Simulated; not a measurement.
Starting structure for a constructed model of the (100) surface of fcc Cu, a pseudomorphic layer of Pd in the host's stacking (bottom of the slab: a bare face, its two planes held).

```xyz
7
Lattice="2.5668 0.0000 0.0000 0.0000 2.5668 0.0000 0.0000 0.0000 27.5000" Properties=species:S:1:pos:R:3 pbc="T T T"
Cu     1.2834     1.2834     8.1268
Cu     0.0000     0.0000     9.9418
Cu     1.2834     1.2834    11.7568
Cu     0.0000     0.0000    13.5718
Cu     1.2834     1.2834    15.3868
Cu     0.0000     0.0000    17.2018
Pd     1.2834     1.2834    19.3732
```

Calculation: PBE (plane waves to 420 eV, PAW).

Set-up: 7 atoms, 11.2 Å thick at the start; mesh 15x15x1; 0.1 eV smearing; dipole correction on; 2 atoms held, the rest relaxed; symmetry of the start imposed; no spin, no spin-orbit, no U. Held atoms (counted from 1): 1, 2.

Problem. Which atoms move most when this structure relaxes, how far, and what energy is gained?

Solution. the energy falls by 0.095 eV. It is one candidate, not shown to be the stable structure of the face. Moves over a fifth of the largest (Å, atoms counted from 1):

| atom | Δx | Δy | Δz |
|---|---|---|---|
| Pd7 | 0.00 | 0.00 | -0.20 |

Path of the relaxation:

```tsv
step	E − E_final (eV)	largest force component (eV/Å)
1	0.095	0.745
2	0.000	0.061
3	0.000	0.010
```
